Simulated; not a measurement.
```xyz
16
Lattice="4.6038 0.0000 0.0000 -2.3019 3.9870 0.0000 0.0000 0.0000 30.0492" Properties=species:S:1:pos:R:3 pbc="T T T"
Mg     0.0000     0.0000     0.0016
Te     0.0000     0.0000     2.8211
Mg     0.0000     5.3160     3.7512
Te     0.0000     5.3160     6.5711
Mg     0.0000     2.6580     7.5086
Te     0.0000     2.6580    10.3281
Mg     0.0000     0.0000    11.2655
Te     0.0000     0.0000    14.0851
Mg     0.0000     5.3160    15.0225
Te     0.0000     5.3160    17.8420
Mg     0.0000     2.6580    18.7795
Te     0.0000     2.6580    21.5991
Mg     0.0000     0.0000    22.5363
Te     0.0000     0.0000    25.3558
Mg     0.0000     5.3160    26.2973
Te     0.0000     5.3160    29.1164
```

Method: PBE (plane waves to 420 eV, PAW). No spin–orbit coupling; with elements this heavy it can move edges by tenths of an eV. Its k-point mesh 9×9×2, Fermi–Dirac width 0.01 eV.

### Question
Which polytype is this, and how does it compare with the cubic form?

### Answer
MgTe 8H (hcccccch), stacking ACBACBAC, hexagonality 25 %, space group P3m1 (a stacking that need not occur in nature); -0.3 meV/atom against 3C, layer spacing over a = 0.8159 (ideal 0.8165).
